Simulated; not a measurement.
The reference is Na in the bcc (W type) structure (space group Im-3m, No. 229; a = 4.171 Å). Axes: x, y, z lie along the cube axes.

Calculations: PBEsol (PAW; 420 eV plane waves; no SOC).

For the base:

- Volume per atom = 36.28 Å³
- Pressure = 0.0 GPa

It is then changed as follows: compressive biaxial strain of 2.30 % in the plane normal to [111], as in epitaxy on a mismatched substrate; the out-of-plane cell vector and the atoms relax.

Task: What does the calculation give for the energy relative to the base, volume per atom and pressure after the change?

Result: The energy increases by 2.3 meV/atom; the volume per atom falls by 1.300 Å³, from 36.28 Å³ to 34.97 Å³; the pressure (mean of the normal stresses, compression positive) goes from zero to 0.3 GPa.

Both cells were run on a 16×16×16 k-point mesh. Sodium is a metal, so a strain energy this small is sensitive to the mesh. Whether these cells are dynamically stable was not tested.
